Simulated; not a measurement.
We look at the formation energy of B4C (Cm) from the elements. Reaction: C (graphite) + 4 B (R-3m) → B4C (Cm). A negative value means that the right-hand side lies lower. The value is per atom of the solid.

B4C (Cm), 15 atoms in the cell; this is a cell whose start was taken from, or built on, an entry of a structure database, and that this text hasn't matched to a measured one, k-point mesh 8×8×8 on the run's own vectors.
```
CELL_PARAMETERS angstrom
     -2.41859     0.00000     4.40166
     -4.35985     2.78630    -0.00297
     -4.35985    -2.78630    -0.00297
ATOMIC_POSITIONS crystal
  B  0.16219 0.49165 0.49165
  B  0.51573 0.50231 0.82433
  B  0.51573 0.82433 0.50231
  B  0.49473 0.49379 0.16892
  B  0.49473 0.16892 0.49379
  B  0.81919 0.30681 0.30681
  B  0.18822 0.68977 0.68977
  B  0.30519 0.30307 0.81179
  B  0.30519 0.81179 0.30307
  B  0.70091 0.69605 0.18250
  B  0.70091 0.18250 0.69605
  B  0.01135 0.00046 0.00046
  C  0.82505 0.50341 0.50341
  C  0.11902 0.12513 0.12513
  C  0.89576 0.87865 0.87865
```

C (graphite, P6₃/mmc), 4 atoms in the cell, k-point mesh 18×18×6 on the run's own vectors. Conventional cell: a = b = 2.465 Å, c = 6.741 Å, α = β = 90.00°, γ = 120.00°.

B (R-3m), 12 atoms in the cell, k-point mesh 8×8×8 on the run's own vectors. Conventional cell: a = 4.861 Å, b = 4.861 Å, c = 12.461 Å, α = 90.00°, β = 90.00°, γ = 120.00°.

Plane-wave PAW calculations with the program, its PAW set soft_1, cutoff 500 eV. The structures are at rest with PBE+D3(BJ); other levels are single points on them. Neutral cells; Fermi-Dirac smearing of at most 0.05 eV in the solids, energies taken to zero width. The lattices are those relaxed with PBE+D3(BJ), so at other levels the solids can be strained. A dispersion term (D3(BJ), or D4 for r2SCAN) was computed beside these levels and is taken off wherever the name lacks it. Static lattices, no vibrational contributions. The structures are the rest points that the relaxations reached, not proven lowest.

Q: What value does r2SCAN give?

A: -0.13 eV/atom, for C (graphite) + 4 B (R-3m) → B4C (Cm).
